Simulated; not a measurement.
```xyz
48
Lattice="8.1283 0.0000 0.0000 0.0000 4.0642 0.0000 0.0000 0.0000 34.5838" Properties=species:S:1:pos:R:3 pbc="T T T"
As     2.0321     0.0000    34.5428
Ge     6.0963     0.0000     0.0063
Ge     2.0321     2.0321     1.4760
Ge     6.0963     2.0321     1.4183
Ge    -0.0317     2.0321     2.8851
Ge     4.0959     2.0321     2.8851
Ge     0.0202     0.0000     4.3244
Ge     4.0440     0.0000     4.3244
Ge     2.0321     0.0000     5.7870
Ge     6.0963     0.0000     5.7479
Ge     2.0321     2.0321     7.2262
Ge     6.0963     2.0321     7.1929
Ge    -0.0114     2.0321     8.6507
Ge     4.0755     2.0321     8.6507
Ge    -0.0125     0.0000    10.0942
Ge     4.0767     0.0000    10.0942
Ge     2.0321     0.0000    11.5127
Ge     6.0963     0.0000    11.5571
Ge     2.0321     2.0321    12.9513
Ge     6.0963     2.0321    13.0115
Ge     0.0295     2.0321    14.4197
Ge     4.0346     2.0321    14.4197
Ge    -0.0442     0.0000    15.8650
Ge     4.1084     0.0000    15.8650
As     2.0321     0.0000    17.3017
Ge     6.0963     0.0000    17.3713
Ga     2.0321     2.0321    18.7894
Ga     6.0963     2.0321    18.7501
As    -0.0081     2.0321    20.2026
As     4.0723     2.0321    20.2026
Ga     0.0186     0.0000    21.6498
Ga     4.0456     0.0000    21.6498
As     2.0321     0.0000    23.1011
As     6.0963     0.0000    23.0624
Ga     2.0321     2.0321    24.5385
Ga     6.0963     2.0321    24.5075
As    -0.0107     2.0321    25.9555
As     4.0749     2.0321    25.9555
Ga    -0.0108     0.0000    27.3949
Ga     4.0749     0.0000    27.3949
As     2.0321     0.0000    28.8094
As     6.0963     0.0000    28.8475
Ga     2.0321     2.0321    30.2413
Ga     6.0963     2.0321    30.2924
As     0.0272     2.0321    31.7035
As     4.0369     2.0321    31.7035
Ga    -0.0543     0.0000    33.1450
Ga     4.1185     0.0000    33.1450
```

The numbers are results of PBE (plane waves to 420 eV, PAW), not measurements. Spin–orbit coupling is left out; PBE gaps are too small against experiment. Its k-point mesh 4×8×1, Fermi–Dirac width 0.01 eV.

**Question.** This cell holds two materials in layers. Name them, and give its gap.

**Answer.** A (001) superlattice of 6 double layers of Ge and 6 of GaAs (Ge in the diamond type, GaAs in the zinc blende type), in-plane lattice that of GaAs; at each interface one plane holds Ge and As half and half, in a 2x1 pattern; the cell holds As12Ge24Ga12.
The PBE gap of the superlattice over the mesh and listed points off it is zero (the band edges overlap by about 0.05 eV), a closing that PBE's small gaps can cause.
